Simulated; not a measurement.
Functionals compared on the (110) surface of tetragonal SrTiO3 in its 1x1 cell (cut with top plane 3 O + 2 Ti, bottom plane 2 O + 2 Sr), relaxed from an ideal cut (the real face may reconstruct), with unlike faces, outermost plane spacing 0.17 Å in the ideal cut, in the program (plane waves, PAW). The structure was relaxed with PBE; the other rows are single points on it, each with its references at the same level. Cutoff 420 eV (500 eV for r2SCAN). The surface energy is the mean of two unlike faces. HSE06 used the coarser mesh 3x3x1.

Slab: 40 atoms, O24Sr8Ti8, 13.9 Å thick at the start; k 5x5x1, smearing 0.025 eV, dipole-corrected; all atoms relaxed; symmetry of the start imposed; no spin, no spin-orbit, no U. These notes are the PBE run's.

| functional | surface energy (J/m²) | rough cost of the single point |
|---|---|---|
| PBE | 1.01 | – |
| LDA | 1.35 | very roughly 3 core-minutes |
| PBEsol | 1.17 | around 2.5 core-minutes (rough) |
| RPBE | 0.82 | about 2.7 core-minutes (a rough figure) |
| r2SCAN | 1.26 | about 5 core-minutes (a rough figure) |
| HSE06 | 1.15 | roughly 40 core-minutes |

The program is an electronic-structure code.
